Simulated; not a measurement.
**Worked sum: energy of one form of TiO2 over another**

This concerns the energy of one form of TiO2 over another. The value is E(A) − E(B), in meV per atom.

A: TiO2 (anatase, I4₁/amd), 6 atoms in the cell; spin state with PBE: run without spin. Conventional cell: a = b = 3.799 Å, c = 9.699 Å, α = β = γ = 90.00°.

B: TiO2 (rutile, P4₂/mnm), 6 atoms in the cell; spin state with PBE: run without spin. Conventional cell: a = 4.643 Å, b = 4.643 Å, c = 2.964 Å, α = 90.00°, β = 90.00°, γ = 90.00°.

Method: PAW, neutral cells at 0 K with nuclei at rest, on structures from PBE. The program runs with its default PAW set. Other levels take these structures. The lattices are those relaxed with PBE, so at other levels the solids can be strained, which adds to the spread. A dispersion term (D3(BJ), or D4 for r2SCAN) was computed beside these levels and is taken off wherever the name lacks it.

Total energies of the cells in eV, at zero smearing width. They compare only within one column; the weights balance every element.

| cell | atoms | weight | r2SCAN | PBE+D3(BJ) |
|---|---|---|---|---|
| A: TiO2 (anatase) | 6 | +1 | -7292.64047 | -7278.81642 |
| B: TiO2 (rutile) | 6 | −1 | -7292.55333 | -7278.76170 |

r2SCAN: (-7292.64047) − (-7292.55333) = -0.087 eV; dividing by 6 atoms gives -15 meV/atom.

PBE+D3(BJ): (-7278.81642) − (-7278.76170) = -0.055 eV; dividing by 6 atoms gives -9 meV/atom.

What follows from the r2SCAN value: Against the thermal energy at 300 K, k_BT = 25.9 meV, the difference of 14.5 meV per atom is 0.56 k_BT. To turn the order at 1000 K, where k_BT = 86.2 meV, the higher one would need 0.17 k_B per atom more entropy. This holds for the computed value only: calorimetry finds bulk rutile lower in energy than anatase, so both levels here give the wrong order, a known failing of many density functionals for TiO2.
